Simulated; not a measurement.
One hop of C vacancy in 3C silicon carbide, charge +2 (a nearby C jumps into the vacancy, along (0.00, -0.50, -0.50) of the unit cell), with all lengths of the cell changed by ±1 % against the relaxed PBE lattice. All values below come from PBE, PAW (plane waves to 420 eV). Climbing-image NEB, 64 sites, 3×3×3 shifted, static nuclei, no finite-size correction.

In the compressed cell the barrier is 5.29 eV, with neighbours at the saddle Si at 1.78, 2 Si at 2.16, 2 Si at 2.22 Å.

Q: What is it in the stretched cell?

A: 5.14 eV, with neighbours at the saddle Si at 1.81, 4 Si at 2.26 Å. Stretching lowers the barrier by about 0.08 eV for each 1 % of strain.
